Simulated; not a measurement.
Base system: Hf in the hcp (Mg type) structure (space group P6_3/mmc, No. 194; a = 3.1979 Å, c = 5.0473 Å).

The other end (x = 1) is Ti in the hcp (Mg type) structure (space group P6_3/mmc, No. 194): 17.30 Å³/atom, gap zero.

All numbers come from r2SCAN (plane waves to 500 eV, PAW, no spin-orbit coupling).

Perturbation: a fraction x = 0.75 of the Hf sites is given to Ti, ordered in a cell of 8 atoms (starting symmetry Pmmn) and fully relaxed.

Tabulated Pauling electronegativity and covalent radius: Hf 1.30, 1.75 Å; Ti 1.54, 1.60 Å.

Starting cell:

```xyz
8
Lattice="0.0000 0.0000 -4.7447 -4.5092 -2.6034 0.0000 -3.0061 5.2068 0.0000" Properties=species:S:1:pos:R:3 pbc="T T T"
Ti    -4.5092    -0.8678    -1.1862
Ti    -4.5092     4.3390    -1.1862
Ti    -6.0123     1.7356    -1.1862
Hf    -3.0061     1.7356    -1.1862
Hf    -6.0123     3.4712    -3.5585
Ti    -3.0061     3.4712    -3.5585
Ti    -4.5092     0.8678    -3.5585
Ti    -1.5031     0.8678    -3.5585
```

How does this affect the deviation of the volume from the linear?

The deviation of the volume from the linear (Vegard-type) interpolation is +0.1 %.

Estimate the effect on the mixing energy.

The mixing energy is +0.02 eV/atom (to 0.01 eV only: unlike meshes or grids).

These are small ordered cells, not random alloys; other orderings at the same x differ. No phonon test of stability was made. The final runs are not spin-polarised.

The program is a quantum-chemistry and plane-wave code.
